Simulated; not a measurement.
Consider SiSe2 (space group Ibam, No. 72; a = 6.301 Å, b = 9.302 Å, c = 5.856 Å; made of chains). Axes: x, y, z lie along a, b, c of the conventional cell.

One thing is altered: uniaxial strain ε_yy = −0.96 %, all other strain components held at zero; the atoms relax in the strained cell.

Level of theory: PBEsol, without spin-orbit coupling.

Base, band edges from the VBM (valence, conduction): W -0.77, 2.56; T -0.10, 2.83; Γ -0.41, 2.83; S -0.58, 2.54; R -0.68, 2.39; X -0.06, 1.65; G₀ -0.48, 2.00; Λ₀ -0.48, 2.00; Σ₀ 0.00, 2.06; F₀ 0.00, 2.06 eV.

Q: Give the band edges at the high-symmetry points of the new zone, measured from its valence-band maximum.

A: 
```
point  valence edge (eV)  conduction edge (eV)
-----  -----------------  --------------------
Γ                  -0.39                  2.83
X                  -0.05                  1.63
F₀                  0.00                  2.03
Σ₀                  0.00                  2.03
Λ₀                 -0.46                  1.99
G₀                 -0.46                  1.99
R                  -0.68                  2.38
W                  -0.77                  2.56
S                  -0.58                  2.54
T                  -0.11                  2.82
```

The gap is 1.63 eV, indirect, from a point on the Σ₀–Γ line close to Σ₀ to X.

Stability against distortions was not tested. No dispersion term is included in the PBEsol runs.
